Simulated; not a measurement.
Start of a relaxation of Zr-slab on MoSe2 (a run towards one local minimum of the spacing) (MoSe2 trigonal-prismatic (1H); facing atoms over hollows or bridges; layers strained to one cell):

```yaml
crystal:
  lattice:
    - [3.28228, 0.00000, 0.00000]
    - [-1.64114, 2.84254, 0.00000]
    - [0.00000, 0.00000, 31.92000]
  atoms:
    - { symbol: Se, position: [0.66667, 0.33333, 0.28195] }
    - { symbol: Mo, position: [0.33333, 0.66667, 0.33427] }
    - { symbol: Se, position: [0.66667, 0.33333, 0.38659] }
    - { symbol: Zr, position: [0.33333, 0.66667, 0.47744] }
    - { symbol: Zr, position: [0.00000, 0.00000, 0.55764] }
    - { symbol: Zr, position: [0.33333, 0.66667, 0.63784] }
    - { symbol: Zr, position: [0.00000, 0.00000, 0.71805] }
```

Calculation: PBE+D3(BJ) (plane waves to 420 eV, PAW). Spin–orbit coupling is left out; the runs are not spin-polarised. Its k-point mesh 15×15×1, Fermi–Dirac width 0.05 eV. A dipole correction is on.

Held fixed: the whole cell; x and y of atoms 6, 7 are held; free forces relaxed under 0.012 eV/Å.

Q: What does it relax into, and how much energy is released?

A: The energy falls by 0.771 eV, and the end has space group P3m1, which the start had and the run cannot lower; the largest move of an atom within the cell is 0.658 Å (Se3).

```yaml
crystal:
  lattice:
    - [3.28228, 0.00000, 0.00000]
    - [-1.64114, 2.84254, 0.00000]
    - [0.00000, 0.00000, 31.92000]
  atoms:
    - { symbol: Se, position: [0.66667, 0.33333, 0.29897] }
    - { symbol: Mo, position: [0.33333, 0.66667, 0.35088] }
    - { symbol: Se, position: [0.66667, 0.33333, 0.40721] }
    - { symbol: Zr, position: [0.33333, 0.66667, 0.46786] }
    - { symbol: Zr, position: [0.00000, 0.00000, 0.54445] }
    - { symbol: Zr, position: [0.33333, 0.66667, 0.62509] }
    - { symbol: Zr, position: [0.00000, 0.00000, 0.69933] }
```
